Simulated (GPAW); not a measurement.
```yaml
crystal:
  lattice:
    - [-2.18816, 2.18816, 7.37160]
    - [2.18816, -2.18816, 7.37160]
    - [2.18816, 2.18816, -7.37160]
  atoms:
    - { symbol: La, position: [0.50020, 0.00020, 0.50000] }
    - { symbol: La, position: [0.75020, 0.75020, 0.00000] }
    - { symbol: Al, position: [0.91717, 0.41717, 0.50000] }
    - { symbol: Al, position: [0.16717, 0.16717, 0.00000] }
    - { symbol: Ge, position: [0.08414, 0.58414, 0.50000] }
    - { symbol: Ge, position: [0.33414, 0.33414, 0.00000] }
```

Level of theory: LDA (Perdew-Wang 92), GPAW PAW datasets LDA (gpaw-data 1.0.1) (plane waves; GPAW 25.7.0).

The set-up and first iterations of a GPAW log for LaAlGe (I4_1md, 6 atoms in the cell):

```
Input parameters:
  convergence: {bands: -2}
  kpts: [5 5 5]
  maxiter: 120
  mode: {ecut: 800,
         name: pw}
  nbands: -14
  occupations: {name: fermi-dirac,
                width: 0.1}
  symmetry: {symmorphic: False,
             tolerance: 0.0005}

species:
  La:
    name: Lanthanum
    Z: 57.0
    valence: 11
    core: 46
    charge: 0.0
    file: La.LDA.gz

    # Using partial waves for La as LCAO basis

  Al:
    name: Aluminium
    Z: 13.0
    valence: 3
    core: 10
    charge: 0.0
    file: Al.LDA.gz

    # Using partial waves for Al as LCAO basis

  Ge:
    name: Germanium
    Z: 32.0
    valence: 4
    core: 28
    charge: 0.0
    file: Ge.LDA.gz

    # Using partial waves for Ge as LCAO basis

Reference energy: -589069.723865  # eV

Spin-paired calculation

site-packages/gpaw/utilities/gpts.py:44: UserWarning: Initial realspace grid (56,56,54) inconsistent with symmetries.
   [... lines left out ...]

Density mixing:
  Method: separate
  Backend: pulay
  Linear mixing parameter: 0.05
  old densities: 5
  Damping of long wavelength oscillations: 50

Hamiltonian:
  XC and Coulomb potentials evaluated on a 112*112*112 grid
  External potential:
    NoExternalPotential

Number of atoms: 6
Number of atomic orbitals: 56
Number of bands in calculation: 32
Number of valence electrons: 36
Bands to converge: 30

Density initialized from atomic densities
  32 bands from LCAO basis set

Atomic positions and initial magnetic moments

Positions:
   0 La     0.000000    2.188155    0.002949    ( 0.0000,  0.0000,  0.0000)
   1 La    -0.000000    0.000000   11.060341    ( 0.0000,  0.0000,  0.0000)
   2 Al    -0.000000    2.188155    6.150417    ( 0.0000,  0.0000,  0.0000)
   3 Al     0.000000   -0.000000    2.464619    ( 0.0000,  0.0000,  0.0000)
   4 Ge     2.188155    0.000000    1.240492    ( 0.0000,  0.0000,  0.0000)
   5 Ge     0.000000   -0.000000    4.926290    ( 0.0000,  0.0000,  0.0000)

Unit cell:
           periodic     x           y           z      points  spacing
  1. axis:    yes   -2.188155    2.188155    7.371595    56     0.0749
  2. axis:    yes    2.188155   -2.188155    7.371595    56     0.0749
  3. axis:    yes    2.188155    2.188155   -7.371595    56     0.0553

  Lengths:   7.994777   7.994777   7.994777
  Angles:  148.231115 148.231115  45.544309

Effective grid spacing dv^(1/3) = 0.0930
     iter     time        total  log10-change:
                         energy   eigst   dens
iter:   1 --:--:--   -34.131799   +1.26
iter:   2 --:--:--   -34.125579   +0.39  -1.13
iter:   3 --:--:--   -34.376486   +0.46  -1.14
iter:   4 --:--:--   -34.014142   -0.15  -1.43
iter:   5 --:--:--   -34.582520   +0.15  -1.64
iter:   6 --:--:--   -33.894876   -0.15  -1.33
iter:   7 --:--:--   -33.905062   -0.80  -2.10
iter:   8 --:--:--   -33.912535c  -1.14  -2.55
iter:   9 --:--:--   -33.911459c  -1.57  -2.25
iter:  10 --:--:--   -33.909756c  -1.80  -2.38
iter:  11 --:--:--   -33.909854c  -1.98  -2.93
iter:  12 --:--:--   -33.909911c  -2.12  -3.00
```

Task: Will this run converge, and how will it end?

Result: The run ended unconverged after 120 iterations. It gives no final result for the task that was set. Warnings to mind: site-packages/gpaw/utilities/gpts.py:44: UserWarning: Initial realspace grid (56,56,54) inconsistent with symmetries.; site-packages/gpaw/utilities/gpts.py:71: UserWarning: Using symmetrized grid: (56,56,56). The log goes on:

```
   [... 4 lines left out ...]
iter:  17 --:--:--   -33.909850c  -2.64  -3.57
iter:  18 --:--:--   -33.909902c  -2.65  -3.64
iter:  19 --:--:--   -33.909892c  -2.70  -3.44
   [... lines left out ...]
iter: 119 --:--:--   -33.909854c  -4.86  -12.02c
iter: 120 --:--:--   -33.909854c  -4.86  -11.98c

Did not converge!

Here are some tips:

1) Make sure the geometry and spin-state is physically sound.
2) Use less aggressive density mixing.
3) Solve the eigenvalue problem more accurately at each scf-step.
4) Use a smoother distribution function for the occupation numbers.
5) Try adding more empty states.
6) Use enough k-points.
7) Don't let your structure optimization algorithm take too large steps.
8) Solve the Poisson equation more accurately.
9) Better initial guess for the wave functions.

See details here:

    https://gpaw.readthedocs.io/documentation/convergence.html
Traceback (most recent call last):
   [... frames left out ...]
gpaw.KohnShamConvergenceError: Did not converge!  See text output for help.
```

The starting cell comes from a database of computed structures (which also holds hypothetical and non-ambient phases and stackings), without a prior relaxation at this level.

The run was DFT LDA (Perdew-Wang 92), plane waves, GPAW PAW datasets LDA (gpaw-data 1.0.1). Main settings of its input:

```
setting                    value
-------------------  -----------
mode                          pw
ecut                      800 eV
xc                           LDA
kpts                       5 5 5
mesh shift (steps)         0 0 0
occupations.name     fermi-dirac
occupations.width         0.1 eV
nbands                       -14
convergence.bands             -2
symmetry.symmorphic        false
symmetry.tolerance        0.0005
maxiter                      120
```
